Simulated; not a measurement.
Consider a periodic stack without vacuum, fcc Ag (0 0 1) on zinc-blende GaAs (0 0 1) (film strained to the substrate, started from cuts of the bulks and a machine-learned relaxation; slabs As5Ga6 and Ag12, which can lie off the formulas): substrate slab As5Ga6, film Ag12, surface cells [[1, 0], [1, 1]] and [[0, -1], [2, 1]], film strained by -2.1 and -2.1 %, outermost planes Ga/Ga and Ag/Ag as cut, which need not be the usual terminations and can put a slab off its formula. Its start:

```
CELL_PARAMETERS angstrom
      4.06279     0.00000    -0.01983
      0.00000     4.06279    -0.05947
      0.52871    -1.12153    28.98455
ATOMIC_POSITIONS crystal
  As 0.98912 0.47471 0.08290
  As 0.95689 0.54687 0.28150
  As 0.47174 0.01572 0.18267
  As 0.94457 0.65967 0.48236
  As 0.44359 0.08872 0.38136
  Ga 0.97463 0.99409 0.13350
  Ga 0.49580 0.39906 0.03287
  Ga 0.94412 0.06231 0.33153
  Ga 0.46138 0.53817 0.23186
  Ga 0.03103 0.18338 0.53204
  Ga 0.44522 0.60564 0.43132
  Ag 0.03041 0.24549 0.67185
  Ag 0.52988 0.74627 0.67153
  Ag 0.52980 0.20833 0.59498
  Ag 0.03067 0.71087 0.59917
  Ag 0.02158 0.31091 0.81999
  Ag 0.52167 0.81067 0.82001
  Ag 0.52722 0.28126 0.74591
  Ag 0.02709 0.78116 0.74590
  Ag 0.00581 0.36931 0.96631
  Ag 0.50580 0.87159 0.97050
  Ag 0.51437 0.33962 0.89391
  Ag 0.01460 0.83921 0.89421
```

The start was prepared with a machine-learned potential, and the result is one local minimum, with the in-plane cell held and forces under 0.04 eV/Å; the film can end far from its bulk form.

The numbers are results of PBE (plane waves to 420 eV, PAW), not measurements. Scalar-relativistic, without spin–orbit coupling; the runs are not spin-polarised; PBE gaps are too small against experiment. Its k-point mesh 8×8×1, Fermi–Dirac width 0.05 eV.

**Question.** Predict the relaxed interface.

**Answer.** The interface area is 16.5 Å², the period is 28.95 Å and the heights between the nearest atoms of the two slabs at the two interfaces is 1.80 and 1.80 Å. The Ag–Ga contacts across the interfaces within 1.22 times the sum of covalent radii is 8, mean 2.76 Å and the estimate of the barrier comes out as withheld, since the Fermi level falls at or inside a band of the host, which a slab this thin can't settle.
